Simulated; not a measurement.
Consider the following.

Host crystal: corundum, with a band gap (PBE, scalar-relativistic without spin-orbit coupling).

End structure of OH on the 1x1 (11-20) surface of corundum (cut with top plane 3 O), one in a 1x1 cell, started at the site 'top O':

```xyz
32
Lattice="5.1816 0.0000 0.0000 0.7189 7.0325 0.0000 0.0000 0.0000 26.0000" Properties=species:S:1:pos:R:3 pbc="T T T"
O      3.1299     5.2744     9.6760
O      4.7380     2.8166     9.9221
O      0.8030     0.6996     9.9221
Al     4.3965     4.4732    10.5591
Al     4.3281     1.1019    10.6601
Al     1.8634     6.0756    10.5591
Al     1.2130     2.4144    10.6601
O      5.0443     6.3322    11.2064
O      1.2156     4.2165    11.2064
O      2.7705     1.7581    11.4255
O      0.1797     1.7581    12.1927
O      2.4626     6.3542    12.3133
O      3.7973     4.1946    12.3133
Al     1.6453     1.0354    13.1010
Al     1.9900     4.5256    12.9202
Al     3.8819     2.4681    13.0839
Al     4.2722     6.0340    12.9182
O      2.0636     2.8284    13.7202
O      3.4744     0.6916    13.7179
O      0.5372     5.2752    13.7923
O      3.1224     5.2691    14.5486
O      4.6219     2.8627    14.7473
O      0.9231     0.6591    14.7517
Al     4.6793     4.6503    15.3022
Al     4.3094     1.0044    15.5550
Al     1.5769     5.9084    15.3121
Al     1.3947     2.5220    15.5651
O      5.0729     6.3127    16.0554
O      1.1584     4.2433    16.0628
O      2.9552     1.9630    16.2705
O      0.3752     1.6649    16.8813
H      0.0281     2.1764    17.6251
```

Slab: 32 atoms, 6.6 Å thick at the start under the adsorbate (thin: gaps and levels are the slab's own); k 4x3x1, smearing 0.01 eV, dipole-corrected; single point; no symmetry held, on the structure that PBE left; spin-polarised, ending with about 1.0 μB a cell, a value that depends on the mesh; orders that need a larger cell were not tried, no spin-orbit, no U, no dispersion correction. The slab shows no gap over 0.04 eV on its mesh. The program's check for a lower electronic state was not made. At the end it is bonded to 2 Al. In PBE it is, or lies within 0.03 eV of, the lowest of the starts that converged; the order may differ at this level.

A negative adsorption energy means that the adsorbate is more stable on the surface than in its reference.

Estimate the change of the step from the bottom to the top vacuum level, against the clean slab that r2SCAN, at the PBE geometry and the start's symmetry returns for this input.

-1.18 eV

What is the computed adsorption energy against H2O(g) − ½ H2(g) at the same level (r2SCAN, at the PBE geometry and the start's symmetry)?

0.44 eV

Estimate the work function of the top face that r2SCAN, at the PBE geometry and the start's symmetry returns for this input.

6.05 eV
